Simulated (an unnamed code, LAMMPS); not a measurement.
**Si lens of 21 atoms, radius 0.65 nm, coherent in Ge, 6x6x6 cubic cells at the host's lattice parameter**

Cell 34.56 × 34.56 × 34.56 Å, Si21Ge1707, 1728 atoms. Prepared with Tersoff's 1989 multicomponent potential (SiCGe.tersoff) in LAMMPS: minimisation of the atoms' positions. The cell is the same at both levels: it is under a tension of 3.8 GPa with the classical potential, but only 0.08 GPa with PBE, so the comparison leaves out the difference in lattice parameter.

That structure was relaxed on with the unnamed code with PBE, support functions at accuracy medium on the grid of 370 eV. Basis: localised support functions (accuracy medium) on a full density matrix. k-points: zone centre alone; occupations: Fermi-Dirac, 0.010 eV; spin polarisation not allowed. Spin-orbit coupling is left out.

Task: What does DFT change in the classical structure?

Result: The energy falls by 0.5 meV an atom over 3 steps; atoms move by 0.007 Å root mean square, 0.04 Å at most.
| quantity | classical minimum | after DFT steps |
|---|---|---|
| 4-fold atoms (%) | 100.0 | 100.0 |
| spread of bond angles (°) | 0.3 | 0.4 |
